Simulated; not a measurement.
A structure of (Ca,Sr)B6 alloy cell Ca3SrB24 (CaB6 type start) off equilibrium:

```xyz
28
Lattice="4.1512 4.1512 4.1512 -4.1512 4.1512 -4.1512 -4.1512 4.1512 4.1512" Properties=species:S:1:pos:R:3 pbc="T T T"
Sr    -4.1512     4.1512     0.0000
Ca     0.0000     0.0000     0.0000
Ca     0.0000     4.1512     0.0000
Ca     0.0000     4.1512     4.1512
B     -0.8346     6.2243     2.0731
B     -0.8346     6.2243     6.2292
B     -4.9858     6.2292     2.0781
B     -0.8346     2.0781     2.0731
B     -3.3165     6.2292     2.0781
B      0.8346     2.0781     2.0731
B      0.8346     6.2243     2.0731
B      0.8346     6.2243     6.2292
B     -2.0781     7.4677     2.0731
B      2.0731     3.3165     2.0781
B     -2.0731     3.3165    -2.0781
B     -2.0731     3.3165     2.0781
B     -2.0731     4.9858     2.0781
B     -2.0731     4.9858    -2.0781
B      2.0731     4.9858     2.0781
B     -2.0781     9.1370     2.0731
B     -2.0781     6.2243     3.3165
B     -2.0731     6.2292    -0.8346
B     -2.0731     2.0731    -0.8346
B     -6.2292     6.2292    -0.8346
B     -2.0731     6.2292     0.8346
B     -2.0781     6.2243     4.9858
B     -6.2292     6.2292     0.8346
B     -2.0731     2.0731     0.8346
```

Computed with PBE (plane waves to 420 eV, PAW). Scalar-relativistic, without spin–orbit coupling. Its k-point mesh 5×5×5, Fermi–Dirac width 0.05 eV.

Question: What forces act on the atoms (eV/Å, in the order given), and what is the pressure?

Answer: 
```tsv
atom	Fx	Fy	Fz
Sr1	0.000	0.000	0.000
Ca2	0.000	0.000	0.000
Ca3	0.000	0.000	0.000
Ca4	0.000	0.000	0.000
B5	-0.245	0.030	0.030
B6	-0.245	0.030	-0.030
B7	-0.245	-0.030	-0.030
B8	-0.245	-0.030	0.030
B9	0.245	-0.030	-0.030
B10	0.245	-0.030	0.030
B11	0.245	0.030	0.030
B12	0.245	0.030	-0.030
B13	0.030	-0.245	0.030
B14	0.030	-0.245	-0.030
B15	-0.030	-0.245	0.030
B16	-0.030	-0.245	-0.030
B17	-0.030	0.245	-0.030
B18	-0.030	0.245	0.030
B19	0.030	0.245	-0.030
B20	0.030	0.245	0.030
B21	0.030	0.030	-0.245
B22	-0.030	-0.030	-0.245
B23	-0.030	0.030	-0.245
B24	0.030	-0.030	-0.245
B25	-0.030	-0.030	0.245
B26	0.030	0.030	0.245
B27	0.030	-0.030	0.245
B28	-0.030	0.030	0.245
```

Pressure: 0.76 GPa.
